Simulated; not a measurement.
Step 1 of the relaxation of Si on the W site in tetragonal WSi2, charge 0: positions (Å) and forces (eV/Å). Level of theory: PBE, PAW (plane waves to 420 eV). 4×4×4 shifted k-points, no spin polarisation. The relaxation began from host sites. No random moves were made, so the site's symmetry is held.

```
54
Lattice="9.6875 0.0000 0.0000 0.0000 9.6875 0.0000 0.0000 0.0000 7.8677" Properties=species:S:1:pos:R:3:forces:R:3 pbc="T T T"
Si     0.0000     0.0000     0.0000    0.0000    0.0000    0.0000
W      1.6146     1.6146     3.9338    0.0555    0.0555    0.0000
Si     0.0000     0.0000     2.6325    0.0000    0.0000    0.1136
Si     0.0000     0.0000     5.2352    0.0000    0.0000   -0.1136
Si     1.6146     1.6146     1.3013    0.2959    0.2959    0.1169
Si     1.6146     1.6146     6.5664    0.2959    0.2959   -0.1169
W      0.0000     3.2292     0.0000    0.0000    0.2576    0.0000
W      1.6146     4.8438     3.9338    0.0207    0.0000    0.0000
Si     0.0000     3.2292     2.6325    0.0000    0.1330    0.0081
Si     0.0000     3.2292     5.2352    0.0000    0.1330   -0.0081
Si     1.6146     4.8438     1.3013    0.2009    0.0000    0.1151
Si     1.6146     4.8438     6.5664    0.2009    0.0000   -0.1151
W      0.0000     6.4583     0.0000    0.0000   -0.2576    0.0000
W      1.6146     8.0729     3.9338    0.0555   -0.0555    0.0000
Si     0.0000     6.4583     2.6325    0.0000   -0.1330    0.0081
Si     0.0000     6.4583     5.2352    0.0000   -0.1330   -0.0081
Si     1.6146     8.0729     1.3013    0.2959   -0.2959    0.1169
Si     1.6146     8.0729     6.5664    0.2959   -0.2959   -0.1169
W      3.2292     0.0000     0.0000    0.2576    0.0000    0.0000
W      4.8438     1.6146     3.9338    0.0000    0.0207    0.0000
Si     3.2292     0.0000     2.6325    0.1330    0.0000    0.0081
Si     3.2292     0.0000     5.2352    0.1330    0.0000   -0.0081
Si     4.8438     1.6146     1.3013    0.0000    0.2009    0.1151
Si     4.8438     1.6146     6.5664    0.0000    0.2009   -0.1151
W      3.2292     3.2292     0.0000    0.0683    0.0683    0.0000
W      4.8438     4.8438     3.9338    0.0000    0.0000    0.0000
Si     3.2292     3.2292     2.6325   -0.0649   -0.0649   -0.1003
Si     3.2292     3.2292     5.2352   -0.0649   -0.0649    0.1003
Si     4.8438     4.8438     1.3013    0.0000    0.0000   -0.0580
Si     4.8438     4.8438     6.5664    0.0000    0.0000    0.0580
W      3.2292     6.4583     0.0000    0.0683   -0.0683    0.0000
W      4.8438     8.0729     3.9338    0.0000   -0.0207    0.0000
Si     3.2292     6.4583     2.6325   -0.0649    0.0649   -0.1003
Si     3.2292     6.4583     5.2352   -0.0649    0.0649    0.1003
Si     4.8438     8.0729     1.3013    0.0000   -0.2009    0.1151
Si     4.8438     8.0729     6.5664    0.0000   -0.2009   -0.1151
W      6.4583     0.0000     0.0000   -0.2576    0.0000    0.0000
W      8.0729     1.6146     3.9338   -0.0555    0.0555    0.0000
Si     6.4583     0.0000     2.6325   -0.1330    0.0000    0.0081
Si     6.4583     0.0000     5.2352   -0.1330    0.0000   -0.0081
Si     8.0729     1.6146     1.3013   -0.2959    0.2959    0.1169
Si     8.0729     1.6146     6.5664   -0.2959    0.2959   -0.1169
W      6.4583     3.2292     0.0000   -0.0683    0.0683    0.0000
W      8.0729     4.8438     3.9338   -0.0207    0.0000    0.0000
Si     6.4583     3.2292     2.6325    0.0649   -0.0649   -0.1003
Si     6.4583     3.2292     5.2352    0.0649   -0.0649    0.1003
Si     8.0729     4.8438     1.3013   -0.2009    0.0000    0.1151
Si     8.0729     4.8438     6.5664   -0.2009    0.0000   -0.1151
W      6.4583     6.4583     0.0000   -0.0683   -0.0683    0.0000
W      8.0729     8.0729     3.9338   -0.0555   -0.0555    0.0000
Si     6.4583     6.4583     2.6325    0.0649    0.0649   -0.1003
Si     6.4583     6.4583     5.2352    0.0649    0.0649    0.1003
Si     8.0729     8.0729     1.3013   -0.2959   -0.2959    0.1169
Si     8.0729     8.0729     6.5664   -0.2959   -0.2959   -0.1169
```

The cell's energy here lies 0.12 eV above the relaxed end, reached after 4 steps.
